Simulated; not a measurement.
```
CELL_PARAMETERS angstrom
      3.90386     0.00000     0.00000
      0.00000     3.90386     0.00000
      0.00000     0.00000    35.12676
ATOMIC_POSITIONS crystal
  Ba 0.00000 0.00000 0.00030
  O  0.50000 0.50000 0.00070
  Hf 0.50000 0.50000 0.06319
  O  0.50000 0.00000 0.06326
  O  0.00000 0.50000 0.06326
  Ba 0.00000 0.00000 0.12569
  O  0.50000 0.50000 0.12569
  Hf 0.50000 0.50000 0.18835
  O  0.50000 0.00000 0.18834
  O  0.00000 0.50000 0.18834
  Ba 0.00000 0.00000 0.25097
  O  0.50000 0.50000 0.25097
  Hf 0.50000 0.50000 0.31358
  O  0.50000 0.00000 0.31359
  O  0.00000 0.50000 0.31359
  Ba 0.00000 0.00000 0.37624
  O  0.50000 0.50000 0.37624
  Hf 0.50000 0.50000 0.43874
  O  0.50000 0.00000 0.43867
  O  0.00000 0.50000 0.43867
  Ba 0.00000 0.00000 0.50163
  O  0.50000 0.50000 0.50123
  Sn 0.50000 0.50000 0.56360
  O  0.50000 0.00000 0.56362
  O  0.00000 0.50000 0.56362
  Ba 0.00000 0.00000 0.62613
  O  0.50000 0.50000 0.62610
  Sn 0.50000 0.50000 0.68853
  O  0.50000 0.00000 0.68853
  O  0.00000 0.50000 0.68853
  Ba 0.00000 0.00000 0.75097
  O  0.50000 0.50000 0.75097
  Sn 0.50000 0.50000 0.81340
  O  0.50000 0.00000 0.81340
  O  0.00000 0.50000 0.81340
  Ba 0.00000 0.00000 0.87580
  O  0.50000 0.50000 0.87583
  Sn 0.50000 0.50000 0.93833
  O  0.50000 0.00000 0.93831
  O  0.00000 0.50000 0.93831
```

All values below come from PBE (plane waves to 420 eV, PAW). Spin–orbit coupling is left out. Its k-point mesh 8×8×1, Fermi–Dirac width 0.01 eV.

**Question.** This cell holds two materials in layers. Name them, and give its gap and band alignment.

**Answer.** A (001) superlattice of 4 unit cells of BaHfO3 and 4 of BaSnO3 (both in the cubic perovskite type), in-plane lattice that of KTaO3 strained by -3 %; the cell holds Ba8O24Hf4Sn4 (untilted and non-polar, as the cell's symmetry holds it, where a distortion can lie lower; ending in P4/mmm with a mean c/a of 1.12, so no longer cubic). Offsets are the edge of BaSnO3 less that of BaHfO3.
strain of bulk BaHfO3 held on this lattice, in plane and along the normal: -7.19 %, then +4.59 %
strain of bulk BaSnO3 held on this lattice, in plane and along the normal: -6.52 %, then +5.05 %
PBE gap of the superlattice over the mesh and listed points off it: 1.73 eV
valence offset, BaSnO3 less BaHfO3 (PBE): -0.21 eV
conduction offset, BaSnO3 less BaHfO3 (PBE): -2.05 eV
alignment (PBE): type II (staggered)
